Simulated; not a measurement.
Start of a relaxation of bcc Mo (0 0 1) on beta Ga2O3 (0 0 1) (film strained to the substrate, faces as cut), prepared with a machine-learned potential:

```
CELL_PARAMETERS angstrom
      3.08342     0.00000     0.00200
      3.08342    12.45496     0.07260
      1.30172     0.14752    26.47834
ATOMIC_POSITIONS crystal
  Ga 0.09212 0.85628 0.15695
  Ga 0.09184 0.35686 0.15478
  Ga 0.27715 0.12825 0.24350
  Ga 0.28009 0.62909 0.24380
  Ga 0.49658 0.98734 0.05876
  Ga 0.51411 0.49434 0.05618
  Ga 0.82806 0.12774 0.12919
  Ga 0.83920 0.62705 0.13037
  Ga 0.11150 0.73924 0.37101
  Ga 0.11067 0.23986 0.37075
  Ga 0.30932 0.00737 0.46054
  Ga 0.31117 0.50596 0.45911
  Ga 0.53357 0.86437 0.26831
  Ga 0.53320 0.36323 0.26711
  Ga 0.85628 0.00511 0.34777
  Ga 0.85620 0.50412 0.34681
  Ga 0.57422 0.73490 0.48407
  Ga 0.56974 0.23640 0.48468
  Ga 0.91594 0.86561 0.55811
  Ga 0.91024 0.36950 0.55753
  O  0.02313 0.89410 0.22427
  O  0.02472 0.39133 0.22266
  O  0.33799 0.09773 0.17541
  O  0.34962 0.59360 0.17647
  O  0.99891 0.96458 0.10671
  O  0.02189 0.46356 0.10372
  O  0.34623 0.13217 0.07845
  O  0.35566 0.63492 0.08116
  O  0.73660 0.35604 0.02455
  O  0.61348 0.84837 0.03260
  O  0.67396 0.78059 0.14357
  O  0.67304 0.28192 0.13989
  O  0.05418 0.77212 0.43887
  O  0.05426 0.26977 0.43892
  O  0.36717 0.97572 0.39234
  O  0.36858 0.47354 0.39102
  O  0.02170 0.85047 0.32192
  O  0.02202 0.34964 0.32080
  O  0.36555 0.01885 0.29393
  O  0.36681 0.51814 0.29326
  O  0.69201 0.20878 0.25455
  O  0.69454 0.70981 0.25510
  O  0.69698 0.65853 0.36022
  O  0.69610 0.15921 0.36007
  O  0.06453 0.72629 0.53342
  O  0.05838 0.22778 0.53463
  O  0.39897 0.90170 0.51271
  O  0.40019 0.39888 0.51017
  O  0.72840 0.08209 0.47518
  O  0.72958 0.58184 0.47276
  O  0.79093 0.50012 0.59040
  O  0.80215 0.98704 0.60007
  Mo 0.65170 0.10524 0.71868
  Mo 0.40399 0.35408 0.72162
  Mo 0.15587 0.60611 0.71773
  Mo 0.90180 0.85781 0.72022
  Mo 0.04380 0.23757 0.66314
  Mo 0.79991 0.47987 0.66079
  Mo 0.54602 0.73882 0.66321
  Mo 0.29036 0.98236 0.65588
  Mo 0.60625 0.10119 0.84345
  Mo 0.35750 0.34915 0.84382
  Mo 0.10817 0.60026 0.84201
  Mo 0.85914 0.85035 0.84244
  Mo 0.00684 0.22575 0.78317
  Mo 0.75602 0.47797 0.78257
  Mo 0.50809 0.72772 0.78221
  Mo 0.25540 0.97896 0.78216
  Mo 0.56481 0.09523 0.96412
  Mo 0.27410 0.34882 0.96972
  Mo 0.05891 0.59326 0.96205
  Mo 0.78534 0.84769 0.96404
  Mo 0.95594 0.22324 0.90731
  Mo 0.70518 0.47174 0.90481
  Mo 0.45856 0.72176 0.90544
  Mo 0.20782 0.97436 0.90519
```

The numbers are results of PBE (plane waves to 420 eV, PAW), not measurements. Spin–orbit coupling is left out; the runs are not spin-polarised. Its k-point mesh 9×2×1, Fermi–Dirac width 0.05 eV.

Held fixed: cell quantities a, b, gamma; free forces relaxed under 0.04 eV/Å.

Task: What does it relax into, and how much energy is released?

Result: The energy falls by 1.916 eV, and the end has space group P1.

```
CELL_PARAMETERS angstrom
      3.08339    -0.00012     0.01398
      3.08312    12.45383     0.18777
      1.40536     0.37364    25.28235
ATOMIC_POSITIONS crystal
  Ga 0.13480 0.85136 0.15552
  Ga 0.13924 0.34950 0.14836
  Ga 0.32477 0.11912 0.23904
  Ga 0.31646 0.62573 0.24318
  Ga 0.57170 0.96515 0.05287
  Ga 0.54724 0.49249 0.04876
  Ga 0.87940 0.12376 0.11832
  Ga 0.87515 0.62546 0.12460
  Ga 0.14884 0.72749 0.37597
  Ga 0.14072 0.23382 0.37973
  Ga 0.32605 0.00367 0.47031
  Ga 0.33111 0.50203 0.46345
  Ga 0.56820 0.86027 0.27103
  Ga 0.57800 0.35249 0.26633
  Ga 0.88746 0.00056 0.35245
  Ga 0.89736 0.49279 0.34794
  Ga 0.59037 0.72776 0.49462
  Ga 0.58534 0.22918 0.50038
  Ga 0.91976 0.86186 0.57001
  Ga 0.89499 0.38753 0.56585
  O  0.05574 0.89591 0.22426
  O  0.07320 0.38032 0.21964
  O  0.38662 0.09311 0.16594
  O  0.38549 0.59136 0.17330
  O  0.05278 0.96087 0.10018
  O  0.05004 0.46439 0.09872
  O  0.41482 0.12213 0.05899
  O  0.38982 0.63568 0.07374
  O  0.71036 0.34544 0.02174
  O  0.72465 0.81853 0.03244
  O  0.71431 0.77839 0.14214
  O  0.72256 0.27464 0.13152
  O  0.08065 0.76134 0.44604
  O  0.07847 0.25971 0.45281
  O  0.39246 0.97249 0.39917
  O  0.40970 0.45733 0.39476
  O  0.05620 0.84473 0.32620
  O  0.06356 0.33904 0.32296
  O  0.40205 0.01401 0.29593
  O  0.40901 0.50831 0.29287
  O  0.74002 0.19761 0.25172
  O  0.72941 0.70635 0.25619
  O  0.73588 0.64678 0.36314
  O  0.72547 0.15528 0.36713
  O  0.07467 0.71802 0.54604
  O  0.05397 0.23066 0.55970
  O  0.41725 0.88869 0.51997
  O  0.41388 0.39200 0.51856
  O  0.74307 0.07829 0.48727
  O  0.75145 0.57492 0.47715
  O  0.74177 0.53436 0.58631
  O  0.75999 0.00805 0.59687
  Mo 0.58739 0.12277 0.71219
  Mo 0.34408 0.36633 0.71515
  Mo 0.09115 0.61792 0.71618
  Mo 0.84486 0.86614 0.71168
  Mo 0.99629 0.24224 0.64960
  Mo 0.74047 0.49865 0.65694
  Mo 0.49001 0.74892 0.65394
  Mo 0.24387 0.00008 0.64871
  Mo 0.53796 0.10987 0.83957
  Mo 0.28706 0.35940 0.84300
  Mo 0.03562 0.61136 0.84049
  Mo 0.78578 0.86281 0.83771
  Mo 0.93589 0.24176 0.77911
  Mo 0.68826 0.48893 0.78084
  Mo 0.43828 0.74048 0.77789
  Mo 0.18670 0.99226 0.77560
  Mo 0.47596 0.11000 0.96897
  Mo 0.22753 0.35203 0.97014
  Mo 0.98641 0.60206 0.96439
  Mo 0.73321 0.85284 0.96167
  Mo 0.88621 0.22899 0.90649
  Mo 0.62901 0.48544 0.90671
  Mo 0.38259 0.73383 0.90229
  Mo 0.13007 0.98530 0.90354
```
